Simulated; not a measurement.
**ZnGeO3: response to strain**

Take ZnGeO₃ (space group R-3, No. 148; a = 4.982 Å, c = 13.830 Å (hexagonal axes); a cell from a computed database, its experimental status unchecked; ilmenite type, bonded in three dimensions) as the base.

Strains are applied to the cell and any free atomic positions relax.

Method: PBEsol (PAW; 420 eV plane waves; spin-orbit coupling left out).

Notes on the quantities. pressure: mean of the normal stresses, compression positive.

```
isotropic strain (%)  pressure (GPa)
--------------------  --------------
-0.58                            3.4
0                                0.0
0.35                               ?
0.68                            -3.6
```

Q: Fit P = P₀ − Bδ with δ = (1 + ε)³ − 1 to the rows shown and predict the withheld row.

A: Least squares on the printed values gives P₀ = 0.1 GPa, B = 185 GPa (a mean over the range) (at held cell shape) (largest residual 0.1 GPa); this predicts -1.8 GPa, and the run gives -1.9 GPa, in agreement.

Stability against distortions was not tested. No dispersion term is included in the PBEsol runs.
